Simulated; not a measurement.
Structure of liquid or glassy (it is in mid-quench) Si₁₄Pb₁₀O₃₈ (periodic cell): The frame is taken from the quench, at a set temperature of 1232 K (mean kinetic temperature of the ramp that ends there 1344 K), run with the CHGNet potential and a short-range wall. O atoms were pushed apart under 1.9 Å during the dynamics, to hinder bonds among them. The volume is set by the preparation, not predicted. It is a model cell: composition and starting density were chosen by hand, and all elements were melted together. The stretch lasted under a few ps.

```
Pb5O19Si7
1.0
    9.96503     0.00000     0.00000
    0.00000     9.96503     0.00000
    0.00000     0.00000     9.96503
Si Pb O
14 10 38
Cartesian
  6.60334   7.09415   9.18186
  0.56252   5.96149   3.43232
  7.43514   9.04260   0.19223
  0.25350   1.18027   3.64758
  7.83517   9.55126   2.72241
  0.55185   5.36676   6.58447
  8.04500   4.36011   6.88434
  2.94242   0.18691   4.34240
  8.37519   4.84043   0.04842
  9.32106   9.76634   8.06855
  0.83969   8.04256   5.64681
  1.36081   4.92825   9.40058
  8.62285   3.78320   2.78272
  8.98411   1.68000   6.06257
  6.06126   8.52224   5.77581
  6.44556   6.18486   2.98526
  1.13487   8.08687   0.82088
  4.58682   5.43883   6.71674
  4.65204   0.62213   1.55929
  6.07268   2.08499   9.01969
  3.74475   6.64706   1.12710
  2.96740   1.52012   7.88179
  2.52018   3.82584   2.62555
  5.61096   2.35661   4.64377
  0.10176   7.47706   4.26801
  8.01361   4.12810   8.55468
  8.11490   7.95492   8.87599
  8.40740   8.55210   1.42626
  9.62870   8.77332   6.68968
  1.08973   5.09347   4.87530
  5.28015   6.60979   4.92024
  0.58803   9.40475   9.10298
  4.40878   0.80301   9.39487
  9.81911   5.50548   9.74896
  7.18091   3.98436   3.57757
  7.06860   5.84211   0.17723
  9.87910   2.70142   3.00903
  5.61456   6.87642   8.02042
  3.23690   1.62540   5.13938
  8.93192   5.77345   6.65205
  6.44380   4.43394   6.55154
  2.17958   6.30786   9.46411
  1.15111   4.23261   7.74550
  1.55168   3.91392   0.57207
  8.79766   3.23781   6.07385
  6.92058   0.54380   1.71801
  5.08866   1.84634   6.88477
  7.85885   0.32351   9.23260
  8.36360   3.73286   1.12894
  1.67339   0.35591   3.10066
  7.14050   8.26458   3.55341
  1.79333   5.94458   2.43814
  4.14096   9.45003   3.43906
  9.17823   5.70722   2.65964
  7.56727   0.89386   5.82225
  4.34377   4.85555   1.84738
  8.97679   0.29570   3.35755
  0.42823   1.40594   5.20212
  2.01479   8.98941   5.26227
  1.41985   6.92218   6.74533
  9.34155   1.21959   7.49853
  5.96272   8.31803   0.37982
```

Computed with PBE, scalar-relativistic without spin-orbit coupling (plane waves to 420 eV, PAW). Sampling: the zone centre alone; Fermi-Dirac width 0.1 eV; no spin polarisation.

Q: What static pressure (without the ions' kinetic part) does the frame have on this sampling and cutoff?

A: 2.57 GPa

Q: Give the forces on the atoms.

A: 
```csv
atom,Fx,Fy,Fz
Si1,2.34,0.75,0.92
Si2,0.20,3.07,5.47
Si3,2.45,0.81,0.68
Si4,3.76,0.48,-1.30
Si5,-4.70,-6.01,-2.76
Si6,3.69,2.05,-1.34
Si7,-3.26,1.92,2.54
Si8,-1.75,-0.22,-0.20
Si9,0.05,0.95,-3.94
Si10,0.83,-5.13,1.99
Si11,-2.73,-0.35,2.50
Si12,-1.80,0.56,-1.89
Si13,-1.05,1.96,-1.24
Si14,-1.62,-2.69,-1.78
Pb15,0.31,0.26,-1.00
Pb16,-0.62,-0.19,0.31
Pb17,-1.68,0.99,-0.86
Pb18,-1.41,-0.16,-0.84
Pb19,-0.52,0.84,1.26
Pb20,1.39,1.10,-1.80
Pb21,0.25,1.10,-0.14
Pb22,0.21,0.09,-1.43
Pb23,1.04,-1.14,-0.48
Pb24,0.13,-0.78,2.29
O25,1.30,-1.31,-0.46
O26,0.56,-0.39,-0.88
O27,-3.27,-0.99,1.03
O28,0.79,0.76,0.38
O29,-0.11,0.58,-0.44
O30,-1.53,-0.23,0.26
O31,-0.01,-0.12,0.51
O32,-0.52,0.47,-0.19
O33,-1.23,-1.18,-0.68
O34,-1.19,1.31,0.08
O35,2.91,-1.05,-0.71
O36,-0.23,0.41,0.21
O37,-1.09,0.62,-0.01
O38,-0.63,0.33,-0.57
O39,-0.37,-2.47,-1.55
O40,-0.14,-1.53,-0.07
O41,2.14,-0.74,-0.66
O42,1.16,0.24,-0.48
O43,-0.15,2.41,-0.09
O44,1.59,-2.81,1.02
O45,0.73,1.71,-0.87
O46,0.14,-0.59,0.44
O47,-0.17,0.36,1.25
O48,0.62,0.66,-1.50
O49,-0.22,-2.08,2.90
O50,-1.30,2.06,0.73
O51,0.28,3.23,0.91
O52,0.37,0.75,0.19
O53,-0.69,-0.05,2.14
O54,-1.83,-3.98,0.10
O55,0.24,1.01,-1.60
O56,0.49,-1.23,0.32
O57,2.40,1.47,1.58
O58,-1.05,0.40,1.13
O59,3.32,2.49,-0.68
O60,-1.26,-2.63,-0.90
O61,1.72,2.99,1.95
O62,0.67,-1.14,-1.75
```
(forces in eV/Å)
